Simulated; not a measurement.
## Worked energetics: C(111):H

C(111):H, 3 bilayers, surface cell 7.5 x 8.7 Å, 2x1x1 k points. The numbers are results of PBE-D3(BJ) (plane waves to 420 eV, PAW), not measurements. The slab states were run without spin polarisation. Energies are electronic; tops by NEB or saddle search, between relaxed ends that need not be the lowest states, on an unconverged cell and mesh. The saddle order is not shown.

Elementary step: the surface fragment of SiH4 exchanges a second ligand with a neighbouring C-H group, starting from the surface left by an earlier step (SiH4 exchanges a ligand with a surface C-H group and H2 forms), after H2 has left.

Total energies of the cell in eV (only differences have meaning):

```
state               energy (eV)
------------------  -----------
start                -19125.880
top of the barrier   -19122.384
end                  -19123.901
```

Q: Work out the barrier, the reaction energy, the back barrier, the rate at 573 K and the temperature at which it reaches one per second, for an assumed prefactor of 1e13 per second.

A: Barrier = -19122.384 - (-19125.880) = 3.50 eV. Reaction energy = -19123.901 - (-19125.880) = +1.98 eV. Back barrier = -19122.384 - (-19123.901) = 1.52 eV.
With an assumed prefactor of 1e13 per second, the rate at 573 K (kT = 0.0494 eV) is 1e13 x exp(-3.50 / 0.0494) = about 10^-17.8 per second, and it reaches one per second at T = 3.50 / (8.617e-5 x ln 1e13) = about 1360 K. A hydrogen atom moves in this step, so zero-point energy and tunnelling, left out here, usually make it faster, above all at low temperature.
